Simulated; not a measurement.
Consider CaMg2Bi2 (space group P-3m1, No. 164; a = 4.735 Å, c = 7.598 Å). Axes: x lies along a and z along c of the hexagonal cell.

Now apply this change: uniaxial strain ε_zz = −2.78 %, all other strain components held at zero; the atoms relax in the strained cell.

Levels (PAW): PBEsol (420 eV, no spin-orbit coupling); PBEsol+SOC (420 eV, with spin-orbit coupling).

The geometry is relaxed with PBEsol.

- PBEsol band gap: 0.45 eV
- PBEsol pressure: 1.1 GPa

With PBEsol+SOC at the same geometry, the band gap becomes zero (PBEsol: 0.45 eV); the pressure stays essentially unchanged (1.1 GPa against 1.0 GPa).

Single points use the geometry relaxed with PBEsol. Differences between runs with and without spin-orbit coupling are approximate. Spin-orbit coupling, missing from the scalar runs, can matter with Bi. No phonon test of stability was made.
